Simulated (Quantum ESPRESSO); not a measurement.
Output of a Quantum ESPRESSO run (abridged):

```
     G-vector sticks info
     --------------------
     sticks:   dense  smooth     PW     G-vecs:    dense   smooth      PW
     Sum        3129    2505    701               109183    78185   11705

     bravais-lattice index     =            7
     lattice parameter (alat)  =      12.7843  a.u.
     unit-cell volume          =    2284.1894 (a.u.)^3
     number of atoms/cell      =            4
     number of atomic types    =            2
     number of electrons       =        37.00
     number of Kohn-Sham states=           23
     kinetic-energy cutoff     =      40.0000  Ry
     charge density cutoff     =     200.0000  Ry
     scf convergence threshold =      1.0E-08
     mixing beta               =       0.7000
     number of iterations used =            8  plain     mixing
     Exchange-correlation= SLA  PW   PSX  PSC
                           (   1   4  10   8   0   0   0)

     crystal axes: (cart. coord. in units of alat)
               a(1) = (   0.500000  -0.500000   1.093198 )
               a(2) = (   0.500000   0.500000   1.093198 )
               a(3) = (  -0.500000  -0.500000   1.093198 )

     reciprocal axes: (cart. coord. in units 2 pi/alat)
               b(1) = (  1.000000 -1.000000  0.000000 )
               b(2) = (  0.000000  1.000000  0.457374 )
               b(3) = ( -1.000000  0.000000  0.457374 )

     ./rb_pbesol_v1.uspp.F.UPF
     Pseudo is Ultrasoft + core correction, Zval =  9.0
     Using radial grid of  881 points,  6 beta functions with:
     Q(r) pseudized with  8 coefficients,  rinner =    1.900   1.900   1.900
                                                       1.900   1.900

     ./ba_pbesol_v1.uspp.F.UPF
     Pseudo is Ultrasoft + core correction, Zval = 10.0
     Using radial grid of  907 points,  7 beta functions with:
     Q(r) pseudized with  6 coefficients,  rinner =    1.700   1.700   1.700
   [... lines left out ...]
         3        Rb     tau(   3) = (   0.0000000   0.0000000   1.0931984  )
         4        Ba     tau(   4) = (   0.0000000   0.0000000   0.0000000  )

   Crystallographic axes

     site n.     atom                  positions (cryst. coord.)
         1        Rb     tau(   1) = ( -0.5000000  0.2500000  0.7500000  )
         2        Rb     tau(   2) = ( -0.5000000  0.7500000  0.2500000  )
         3        Rb     tau(   3) = (  0.0000000  0.5000000  0.5000000  )
         4        Ba     tau(   4) = (  0.0000000  0.0000000  0.0000000  )

     number of k points=    18  Fermi-Dirac smearing, width (Ry)=  0.0073
                       cart. coord. in units 2pi/alat
        k(    1) = (   0.0000000   0.0000000   0.0000000), wk =   0.0160000
        k(    2) = (  -0.2000000   0.0000000   0.0914747), wk =   0.1280000
        k(    3) = (  -0.4000000   0.0000000   0.1829494), wk =   0.1280000
   [... 15 lines left out ...]

     Dense  grid:   109183 G-vectors     FFT dimensions: (  75,  75,  75)

     Smooth grid:    78185 G-vectors     FFT dimensions: (  72,  72,  72)

     Initial potential from superposition of free atoms

     starting charge      35.4689, renormalised to      37.0000

     negative rho (up, down):  3.160E-01 0.000E+00
     Self-consistent Calculation

     iteration #  1     ecut=    40.00 Ry     beta= 0.70
     Davidson diagonalization with overlap

---- Real-time Memory Report at c_bands before calling an iterative solver
           686 MiB given to the printing process from OS
           154 MiB allocation reported by mallinfo(arena+hblkhd)
------------------
     ethr =  1.00E-02,  avg # of iterations =  2.0

     Threshold (ethr) on eigenvalues was too large:
     Diagonalizing with lowered threshold

     Davidson diagonalization with overlap

---- Real-time Memory Report at c_bands before calling an iterative solver
           769 MiB given to the printing process from OS
           161 MiB allocation reported by mallinfo(arena+hblkhd)
------------------
     ethr =  7.56E-04,  avg # of iterations =  1.6

     negative rho (up, down):  2.931E-01 0.000E+00

     total energy              =    -229.42392755 Ry
     estimated scf accuracy    <       0.30894454 Ry

     iteration #  2     ecut=    40.00 Ry     beta= 0.70
     Davidson diagonalization with overlap

   [... lines left out ...]
     estimated scf accuracy    <       0.00045417 Ry

   [... 3 blocks of this kind left out ...]

     iteration #  7     ecut=    40.00 Ry     beta= 0.70
     Davidson diagonalization with overlap

---- Real-time Memory Report at c_bands before calling an iterative solver
           792 MiB given to the printing process from OS
           181 MiB allocation reported by mallinfo(arena+hblkhd)
------------------
     ethr =  1.03E-09,  avg # of iterations =  4.7

     negative rho (up, down):  2.980E-01 0.000E+00

     total energy              =    -229.49564766 Ry
     estimated scf accuracy    <       0.00000007 Ry

     iteration #  8     ecut=    40.00 Ry     beta= 0.70
     Davidson diagonalization with overlap

---- Real-time Memory Report at c_bands before calling an iterative solver
           794 MiB given to the printing process from OS
           183 MiB allocation reported by mallinfo(arena+hblkhd)
------------------
     ethr =  1.97E-10,  avg # of iterations =  2.9

     negative rho (up, down):  2.980E-01 0.000E+00
     End of self-consistent calculation

          k = 0.0000 0.0000 0.0000 (  9745 PWs)   bands (ev):

   -27.4432 -25.9668 -25.9613 -25.8923 -12.5370 -12.5282 -12.5282 -10.1076
   -10.1076 -10.0756 -10.0385 -10.0334 -10.0334  -9.9857  -9.9857  -9.9795
     0.3972   2.5900   2.8703   3.4034   3.4034   3.4819   3.5822

     occupation numbers
     1.0000   1.0000   1.0000   1.0000   1.0000   1.0000   1.0000   1.0000
     1.0000   1.0000   1.0000   1.0000   1.0000   1.0000   1.0000   1.0000
     1.0000   0.4885   0.0547   0.0003   0.0003   0.0001   0.0000

          k =-0.2000 0.0000 0.0915 (  9748 PWs)   bands (ev):

   -27.4432 -25.9663 -25.9618 -25.8923 -12.5368 -12.5286 -12.5280 -10.1028
   -10.1005 -10.0698 -10.0435 -10.0405 -10.0390  -9.9866  -9.9862  -9.9814
     0.6018   2.6419   2.8022   3.1204   3.3671   3.4414   3.4737

     occupation numbers
     1.0000   1.0000   1.0000   1.0000   1.0000   1.0000   1.0000   1.0000
     1.0000   1.0000   1.0000   1.0000   1.0000   1.0000   1.0000   1.0000
     1.0000   0.3623   0.1026   0.0047   0.0004   0.0002   0.0001

   [... 16 blocks of this kind left out ...]

     the Fermi energy is     2.5854 ev

!    total energy              =    -229.49564767 Ry
     estimated scf accuracy    <          2.3E-09 Ry
     smearing contrib. (-TS)   =      -0.01267652 Ry
     internal energy E=F+TS    =    -229.48297115 Ry

     The total energy is F=E-TS. E is the sum of the following terms:
     one-electron contribution =     -95.68333568 Ry
     hartree contribution      =      51.51028653 Ry
     xc contribution           =     -66.05458732 Ry
     ewald contribution        =    -119.25533469 Ry

     convergence has been achieved in   8 iterations

     negative rho (up, down):  2.980E-01 0.000E+00

     Forces acting on atoms (cartesian axes, Ry/au):

     atom    1 type  1   force =     0.00000000    0.00000000    0.00000000
   [... zero for the other atoms too ...]

     Total force =     0.000000     Total SCF correction =     0.000000

     negative rho (up, down):  2.980E-01 0.000E+00
          total   stress  (Ry/bohr**3)                   (kbar)     P=       -2.81
  -0.00001804   0.00000000  -0.00000000           -2.65        0.00       -0.00
   0.00000000  -0.00001804   0.00000000            0.00       -2.65        0.00
  -0.00000000   0.00000000  -0.00002115           -0.00        0.00       -3.11

   JOB DONE.
```

Problem. Reconstruct the input of this run.

Solution. Other spellings and defaults could give the same log, and not every line can be read from it. The input that was run (DFT, PBEsol, plane waves, GBRV 1.5 ultrasoft (PBESOL) pseudopotentials):

```fortran
&control
  calculation = 'scf',
  outdir = './tmp/',
  pseudo_dir = './',
  verbosity = 'high',
  tprnfor = .true.,
  tstress = .true.,
/
&system
  ibrav = 7,
  celldm(1) = 12.78432227,
  celldm(3) = 2.1863967391,
  nat = 4,
  ntyp = 2,
  ecutwfc = 40,
  ecutrho = 200,
  occupations = 'smearing',
  smearing = 'fermi-dirac',
  degauss = 0.0073499,
/
&electrons
  conv_thr = 1e-8,
/
ATOMIC_SPECIES
Rb    85.4678  rb_pbesol_v1.uspp.F.UPF
Ba   137.3270  ba_pbesol_v1.uspp.F.UPF
ATOMIC_POSITIONS crystal
Rb   -0.50000000    0.25000000    0.75000000
Rb   -0.50000000    0.75000000    0.25000000
Rb    0.00000000    0.50000000    0.50000000
Ba    0.00000000    0.00000000    0.00000000
K_POINTS automatic
5 5 5  0 0 0
```

The starting cell comes from a database of computed structures (which also holds hypothetical and non-ambient phases and stackings), without a prior relaxation at this level. Its lattice was rescaled by a random factor within 2.5 % of one.
